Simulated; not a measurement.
An H-capped BAs nanowire along [111], 38 atoms a period besides the caps, relaxed period 8.370 Å, atoms relaxed at each strain.

```
strain  energy (meV a period)  axial force (nN)
------  ---------------------  ----------------
-0.015                  +81.8             -2.10
+0.015                  +78.6             +1.97
```

Computed with PBE (plane waves to 420 eV, PAW). Mesh 1×1×4. No spin polarisation. Isolated but for its images some 11 Å away. An idealised model, cut from the bulk lattice. It keeps the symmetry and period of its start, so it need not be a minimum against all distortions. Values not marked SOC lack spin–orbit coupling. Buckling under compression is shut out by symmetry and the short period. Energies are free energies at a Fermi–Dirac width of 0.02 eV, from the unstrained cell.

Largest distance between nuclei across the axis 10.4 Å.

Q: Work out the axial stiffness dF/dε in two ways, and what it means for a modulus.

A: From the forces: (+1.97 − (-2.10))/0.030 = 136 nN. From the energies: (E₊ + E₋)/(ε² c) = 0.1604 eV/(0.015² × 8.370 Å) = 85.2 eV/Å = 137 nN. The two agree to within 1 %. A modulus needs an area, which is a convention at this size: a disc as wide as the nuclei (10.4 Å) gives 160 GPa, one 2.5 Å wider 104 GPa.
